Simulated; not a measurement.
A user runs the unnamed code on Mn3IrN (Pm-3m, 5 atoms in the cell) and asks whether the run is sound. The aim is a self-consistent single point with DFT, PBEsol, plane waves, default PAW files made with PBE.

Cell that was meant: a = 3.9130 Å, b = 3.9130 Å, c = 3.9130 Å, α = 90.00°, β = 90.00°, γ = 90.00°.

Part of the input:

Unnamed-code input:
```yaml
    - [0.000000, 0.000000, 3.913000]
  atoms:
    - { symbol: Ir, position_ang: [0.000000, 0.000000, 0.000000] }
    - { symbol: Mn, position_ang: [0.000000, 1.956500, 1.956500] }
    - { symbol: Mn, position_ang: [1.956500, 0.000000, 1.956500] }
    - { symbol: Mn, position_ang: [1.956500, 1.956500, 0.000000] }
    - { symbol: N, position_ang: [1.956500, 1.956500, 1.956500] }
kpoints:
  mp_grid:
[...]
  xc: pbesol
  pseudopotentials:
    kind: paw
scf:
  occupations:
    method: cold
    width: 0.1 eV
```

Output, abridged:

```
WARN basis.ecutwfc = 420 eV, the default
WARN dft: RAYON_NUM_THREADS=1 ignored (pool sized by the plan → 1); use --threads N
   [... lines left out ...]
PAW frozen core: N, regenerated for the run's functional, and the local potential with it
Initial density: superposition of atomic densities (neutral atoms: chi_scale 0, normalization atom), corrected by the library's trained network
Initial wavefunctions: pseudopotential atomic-orbital guess
Eigensolver: davidson
Functional: x = pbesol(κ = 0.804, μ = 0.12345679012345678), c = pbesol(β = 0.046)
SCF iter   1: F=—  HF=-23783.936669 eV  |F-HF|=—  |Δ(HF+E_count)|=         —  Δρ=1.37e-2  dr2=7.77e-2  ethr=1.77e-3  ⟨swp⟩=4.2  Hψ=4210  notcnv=0
all-band conjugate gradients solve this SCF's bands
preconditioner: auto → Kerker (q_TF=auto, 2.780 Å⁻¹)
SCF iter   2: F=—  HF=-23783.918629 eV  |F-HF|=—  |Δ(HF+E_count)|=   1.80e-2  S|Δr|=    0.00e0  Δρ=4.37e-3  dr2=9.14e-3  ethr=1.16e-4  ⟨swp⟩=2.3  Hψ=2612  notcnv=0  defer=36
   [... lines left out ...]
SCF iter   5: F=—  HF=-23783.916425 eV  |F-HF|=—  |Δ(HF+E_count)|=   1.57e-5  S|Δr|=    0.00e0  Δρ=1.36e-4  dr2=6.00e-6  ethr=5.87e-8  ⟨swp⟩=2.3  Hψ=2347  notcnv=0  defer=36
SCF iter   6: F=—  HF=-23783.916424 eV  |F-HF|=—  |Δ(HF+E_count)|=   8.93e-7  S|Δr|=    0.00e0  Δρ=5.78e-5  dr2=6.24e-7  ethr=8.96e-9  ⟨swp⟩=2.0  Hψ=2177  notcnv=0  defer=36
SCF iter   7: F=-23783.916424 eV  HF=-23783.916424 eV  |F-HF|=1.09e-8  |Δ(HF+E_count)|=   1.50e-7  S|Δr|=    0.00e0  Δρ=1.18e-5  dr2=5.41e-8  ethr=1.49e-10  ⟨swp⟩=8.6  Hψ=6001  notcnv=0
SCF 1 converged in 7 iterations: F = -23783.916424 eV  dr2 = 5.41e-8
Stability not checked (fill_not_monotonic)
Free energy (F): -23783.916424 eV
Internal energy: -23783.910642 eV  (E = F + TS)
E sigma→0 (E₀):  -23783.914497 eV
Entropy (-TS):   -0.005782 eV (-1.156 meV/atom)
Fermi energy:    17.660872 eV
--- Forces (eV/Å), atoms counted from 1 ---
  atom   1  Ir     0.00000000     0.00000000     0.00000000
   [... zero for the other atoms too ...]
--- Stress (GPa, compression-positive) ---
      -37.168275      -0.000000       0.000000
        0.000000     -37.168275       0.000000
       -0.000000       0.000000     -37.168275
  P = ⅓ Tr σ = -37.1683 GPa (-371.683 kbar)
  The stress holds the Pulay correction. Without it, at fixed plane waves, as pw.x and ABINIT print it: P = -37.3588 GPa
```

Question: Is this run sound? If not, what is wrong?

Answer: The run is not sound. The fault is no spin polarisation for a cell with magnetic atoms. A run without spin cannot form moments, so any exchange energy of the magnetic state is missed. To fix it, switch spin polarisation on and give starting moments. The run converged in 7 iterations without an error; against the sound input the free energy goes up by 79.8 meV/atom, the pressure goes from -12.54 to -37.17 GPa and the net moment of 1.73 μB/atom is absent without spin.

The sound input it was made from differs as follows (other fixes are possible):
```diff
-    - { symbol: Mn, position_ang: [0.000000, 1.956500, 1.956500] }
-    - { symbol: Mn, position_ang: [1.956500, 0.000000, 1.956500] }
-    - { symbol: Mn, position_ang: [1.956500, 1.956500, 0.000000] }
+    - { symbol: Mn, position_ang: [0.000000, 1.956500, 1.956500], spin: 4.0 }
+    - { symbol: Mn, position_ang: [1.956500, 0.000000, 1.956500], spin: 4.0 }
+    - { symbol: Mn, position_ang: [1.956500, 1.956500, 0.000000], spin: 4.0 }
+magnetization:
+  spin_polarized: true
```

With that input, the run converged in 15 iterations: free energy E − TS (on the zero of these files) -23784.3152 eV; Fermi level (on the code's own zero) 17.74 eV; pressure -12.54 GPa; size of the cell's spin moment 8.65 μB (DFT, PBEsol, plane waves, default PAW files made with PBE).

On the sound input: the starting cell comes from a database of published, mostly measured structures (it also holds non-ambient and calculated ones), without a prior relaxation at this level. The magnetic order is the one reached from the typed start; others were not searched systematically. The program warned that, by what it read of turns of the moments, another magnetic order lies lower. With a pressure of about -13 GPa the cell is away from its equilibrium volume at this level. The unnamed code's pressure includes its estimate of the finite-basis (Pulay) stress.
